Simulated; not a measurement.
Start of a relaxation of Be(Se,Te) alloy cell Be2SeTe (zinc blende start), prepared with a machine-learned potential:

```
CELL_PARAMETERS angstrom
      0.00000     5.42956     5.38575
      5.38575     0.00000     5.38575
      5.38575     5.42956     0.00000
ATOMIC_POSITIONS crystal
  Be 0.00967 0.99033 0.00967
  Be 0.99033 0.00967 0.49033
  Be 0.00967 0.49033 0.00967
  Be 0.99033 0.50967 0.49033
  Be 0.49033 0.00967 0.99033
  Be 0.50967 0.99033 0.50967
  Be 0.49033 0.50967 0.99033
  Be 0.50967 0.49033 0.50967
  Se 0.12500 0.12500 0.12500
  Te 0.12500 0.12500 0.62500
  Se 0.12500 0.62500 0.12500
  Te 0.12500 0.62500 0.62500
  Te 0.62500 0.12500 0.12500
  Se 0.62500 0.12500 0.62500
  Te 0.62500 0.62500 0.12500
  Se 0.62500 0.62500 0.62500
```

All values below come from PBE (plane waves to 420 eV, PAW). Scalar-relativistic, without spin–orbit coupling. Its k-point mesh 4×4×4, Fermi–Dirac width 0.01 eV.

Held fixed: nothing of the cell; free forces relaxed under 0.03 eV/Å.

Q: What does it relax into, and how much energy is released?

A: The energy falls by 0.020 eV, and the end has space group P-4m2, which the start had and the run cannot lower.

```
CELL_PARAMETERS angstrom
      0.00000     5.41800     5.43094
      5.43094     0.00000     5.43094
      5.43094     5.41800     0.00000
ATOMIC_POSITIONS crystal
  Be 0.01022 0.98978 0.01022
  Be 0.98978 0.01022 0.48978
  Be 0.01022 0.48978 0.01022
  Be 0.98978 0.51022 0.48978
  Be 0.48978 0.01022 0.98978
  Be 0.51022 0.98978 0.51022
  Be 0.48978 0.51022 0.98978
  Be 0.51022 0.48978 0.51022
  Se 0.12500 0.12500 0.12500
  Te 0.12500 0.12500 0.62500
  Se 0.12500 0.62500 0.12500
  Te 0.12500 0.62500 0.62500
  Te 0.62500 0.12500 0.12500
  Se 0.62500 0.12500 0.62500
  Te 0.62500 0.62500 0.12500
  Se 0.62500 0.62500 0.62500
```
